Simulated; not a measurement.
System: SiF₄ (I-43m, No. 217, 5 atoms in the cell). Method: HSE06 (plane waves, PAW).

Settings: plane-wave cutoff 460 eV, 6×6×6 k mesh, Fermi–Dirac smearing 0.01 eV, scalar-relativistic PAW data made under PBE.

Cell (measured lattice):

```cif
data_F4Si
_chemical_formula_sum 'Si1 F4'
_space_group_name_H-M_alt 'P 1'
_space_group_IT_number 1
_cell_length_a 4.72727
_cell_length_b 4.72727
_cell_length_c 4.72727
_cell_angle_alpha 109.471
_cell_angle_beta 109.471
_cell_angle_gamma 109.471
loop_
_space_group_symop_operation_xyz
  'x, y, z'
loop_
_atom_site_label
_atom_site_type_symbol
_atom_site_fract_x
_atom_site_fract_y
_atom_site_fract_z
_atom_site_occupancy
Si1 Si 0.00000 0.00000 0.00000 1
F1 F 0.67000 0.67000 0.67000 1
F2 F 0.00000 0.00000 0.33000 1
F3 F 0.00000 0.33000 0.00000 1
F4 F 0.33000 0.00000 0.00000 1
```

Task: Give the computed band gap and smallest direct gap on the k points sampled.

Result: 
* **band gap**: 10.29 eV (on the SCF k mesh) (indirect)
* **smallest direct gap on the k points sampled**: 10.85 eV

Note: cell and atoms aren't relaxed at this level (largest force component 0.05 eV/Å, pressure 0.3 GPa).

Cost on a shared machine: about 110 core-seconds (a rough figure).

The program is a first-principles code.
